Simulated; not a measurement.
Amorphous In$_{9}$Ga$_{9}$Zn$_{9}$O$_{36}$Cu

It comes from a melt-quench run on a machine-learned potential (CHGNet), relaxed afterwards by DFT. O atoms were pushed apart under 1.9 Å during the dynamics, to hinder bonds among them. The hot cell started wider than the set density and was brought back towards it in steps. It is the lowest in DFT energy of 2 quenches. It is a model cell: composition and starting density were chosen by hand, and all elements were melted together. No dispersion term was used.

Method: PBE, scalar-relativistic without spin-orbit coupling (plane waves to 420 eV, PAW). Geometry, pressure, stress and energy are those of the PBE run. Its sampling: a 2×2×2 Γ-centred mesh; Fermi-Dirac width 0.02 eV; collinear spin, started from a total moment of 1 μB (at the end a net moment of 0.4 μB). In the spin-polarised cell the level spacing at the Fermi energy can part levels of unlike spin. The levels at the Fermi energy are partly filled. A closed spacing in one fast-quenched cell at PBE doesn't show the material to be a metal.

The number of atoms in the cell is 64 and the density (volume relaxed, without dispersion) is 5.71 g/cm^3. The volume per atom comes out as 13.13 Å^3, the pressure on a 2×2×2 Γ-centred mesh comes out as -0.03 GPa and the largest force and stress component on that mesh (the relaxation ran on the zone centre alone) is 0.76 eV/Å and 0.3 GPa. The level spacing at the Fermi energy on a 2×2×2 Γ-centred mesh (PBE) is within the smearing (under twice its width). The net moment comes out as 0.41 μB.

Cut-offs for bonds: In-In 3.12 Å, In-Ga 2.90 Å, In-Zn 2.90 Å, In-O 2.84 Å, In-Cu 3.01 Å, Ga-Ga 2.68 Å, Ga-Zn 2.68 Å, Ga-O 2.26 Å, Ga-Cu 2.79 Å, Zn-Zn 2.68 Å, Zn-O 2.50 Å, Zn-Cu 2.79 Å, O-O 1.58 Å, O-Cu 2.38 Å, Cu-Cu 2.90 Å. Two cations that share two anions don't count as bonded, nor two that share one unless they lie closer than In-In 3.04 Å, In-Ga 2.82 Å, In-Zn 2.82 Å, In-Cu 2.93 Å, Ga-Ga 2.61 Å, Ga-Zn 2.61 Å, Ga-Cu 2.72 Å, Zn-Zn 2.61 Å, Zn-Cu 2.72 Å, Cu-Cu 2.82 Å.

```
Property                                                          Value
---------------------------------  ------------------------------------
Mean coordination of In by anions             5.78 (2 with 5, 7 with 6)
Mean coordination of Ga by anions             4.11 (8 with 4, 1 with 5)
Mean coordination of Zn by anions             4.22 (7 with 4, 2 with 5)
Mean coordination of O                      3.61 (14 with 3, 22 with 4)
Mean coordination of Cu by anions                       3.00 (1 with 3)
Mean In-O bond                     2.256 Å (spread 0.143 Å, 52 counted)
Mean Zn-O bond                     2.058 Å (spread 0.093 Å, 38 counted)
```

Its density started from a set value of 5.95 g/cm³. Cooling (nominally 210 K/ps over its main leg) ran many orders faster than in experiment, which tends to leave more defects and strain. One small periodic cell is one sample of the glass; other quenches scatter about these values. Volume and shape were free in the relaxation. On a 2×2×2 Γ-centred mesh force components of up to 0.76 eV/Å stay, since the relaxation ran on the zone centre alone.
